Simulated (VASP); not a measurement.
**CdF2: energy against strain**

CdF2 (fluorite, Fm-3m, 13.810 Å³/atom and stress up to 0.23 GPa in the relaxed cell, cube axes along x, y and z) under a strain ε along a cube axis (axis z), the other axes held. PBE in VASP (plane waves, PAW), 600 eV, 10×10×10 Γ-centred mesh, Gaussian smearing 0.05 eV; ions are relaxed, or left where forces stay under 0.02 eV/Å, within the symmetry of each cell. Against the start cell, which lies near the measured one, the relaxed cell differs by 5.8 % in volume; the values below rest on it.

Here s stands for strain and y for E less E0.

| strain (%) | E less E0 (meV/atom) |
|---|---|
| -3.00 | ? |
| -1.50 | 1.92 |
| -1.00 | 0.90 |
| -0.50 | 0.26 |
| 0.00 | 0.00 |
| 0.50 | 0.05 |
| 1.00 | 0.47 |
| 1.50 | 1.24 |

Task: Using a parabola, estimate the missing y at s = -3.00 from the other rows, showing the fit.

Result: Least squares gives y = -0.017 - 0.2221·s + 0.7081·s². Residuals (row less fit): 0.011, -0.013, -0.011, 0.017, 0.001, 0.001, -0.003; standard error 0.013 (degrees of freedom: 4). Twice the quadratic coefficient over the volume, 2 × 0.7081 meV × 10⁴ × 0.1602 / 13.810 Å³, is the elastic constant C11 = 164 ± 1 GPa (± standard error of the fit, which holds the terms cut off). At the withheld row, y = -0.017 - 0.2221 × (-3.0) + 0.7081 × (-3.0)² = 7.022 meV/atom. The calculation gives 7.21 meV/atom, 0.188 meV/atom above the prediction (2.6 % of the range of y in the table). The row lies outside the fitted rows, so this is an extrapolation. From the scatter of the fitted rows alone, a prediction at this place has a standard error of 0.051 meV/atom, so the miss is 3.7 times that.

A polynomial of degree 3 through the 12 other runs of the series gives 7.19 there, so most of the miss is curvature that the fit leaves out. Rows are the converged runs of the series near zero and its far end, less any whose ions stayed unrelaxed beside relaxed ones; series whose fitted rows scatter by over a few per cent of the range, as at a crossing or softening among them, aren't shown in this form. Most that stay on the fit to the last digits aren't either.
